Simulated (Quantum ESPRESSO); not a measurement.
**Habitual settings against a tight run: AlN (P6_3mc, 4 atoms in the cell)**

Self-consistent single point.

```
AlN
1.0
    3.10857     0.00000     0.00000
   -1.55428     2.69210     0.00000
    0.00000     0.00000     4.98485
Al N
2 2
Cartesian
  1.55428   0.89737   2.48889
  0.00000   1.79473   4.98131
  1.55428   0.89737   4.39021
  0.00000   1.79473   1.89778
```

Method of the run: PBE, PseudoDojo standard norm-conserving (PBE) pseudopotentials (plane waves; Quantum ESPRESSO).

Base settings: ecutwfc = 85 Ry; occupations = fixed; potentials = {Al: Al.upf, N: N.upf}; K_POINTS = automatic 8 8 5 0 0 0; nbnd = 14; conv_thr = 1e-11 Ry.

Tight run (finer mesh or higher cutoff; not a proven limit): ecutwfc: 85 Ry → 119 Ry; conv_thr: 1e-11 Ry → 7.3e-11 Ry; K_POINTS: automatic 8 8 5 0 0 0 → automatic 11 11 7 0 0 0. It gave top of the valence band (on the code's own zero) 7.14 eV; gap on the k-point mesh 4.22 eV; pressure 3.77 GPa; largest force (vector length) 0.010 eV/Å.

Quick runs, as changes from the base:
- A: the base itself
- B: ecutwfc: 85 Ry → 68 Ry; K_POINTS: automatic 8 8 5 0 0 0 → automatic 6 6 6 1 1 1
- C: ecutwfc: 85 Ry → 51 Ry; conv_thr: 1e-11 Ry → 7.3e-05 Ry; K_POINTS: automatic 8 8 5 0 0 0 → automatic 1 1 1 0 0 0
- D: ecutwfc: 85 Ry → 51 Ry; K_POINTS: automatic 8 8 5 0 0 0 → automatic 6 6 6 0 0 0
- E: ecutwfc: 85 Ry → 59 Ry; conv_thr: 1e-11 Ry → 7.3e-06 Ry; K_POINTS: automatic 8 8 5 0 0 0 → automatic 4 4 4 1 1 1; potentials: PseudoDojo standard norm-conserving (LDA) [LDA (PW92)]
- F: ecutwfc: 85 Ry → 42 Ry; conv_thr: 1e-11 Ry → 7.3e-06 Ry; K_POINTS: automatic 8 8 5 0 0 0 → automatic 2 2 2 0 0 0; potentials: PseudoDojo standard norm-conserving (LDA) [LDA (PW92)]

Dashes: energy of E, F, another energy zero.

Gaps are read on each run's own mesh, which may miss the band edges.

† marks runs with another functional, U, potentials or spin treatment: their distance from the tight run is not a convergence error alone.

The count of work is k-points × plane waves × bands × iterations; it is no time. 

The starting cell comes from a database of computed structures (which also holds hypothetical and non-ambient phases and stackings), without a prior relaxation at this level. Its lattice was rescaled by a random factor within 2.5 % of one. In the base run, with a pressure of about 4 GPa the cell is away from its equilibrium volume at this level.

```tsv
run	energy less tight (meV/atom)	pressure less tight (GPa)	largest miss in a force vector (eV/Å)	gap on the mesh less tight (eV)	count of work / tight
A	0.5	0.01	0.000	0.000	0.31
B	6.2	-0.94	0.000	0.641	0.28
C	3171.5	-0.04	1.357	-0.401	0.0026
D	142.3	-11.17	0.001	-0.006	0.14
E†	–	-13.55	0.011	1.232	0.033
F†	–	-37.94	0.358	-0.141	0.0065
```

Among the runs at the tight run's level, the energy misses run from 0.5 to 3171.5 meV/atom.
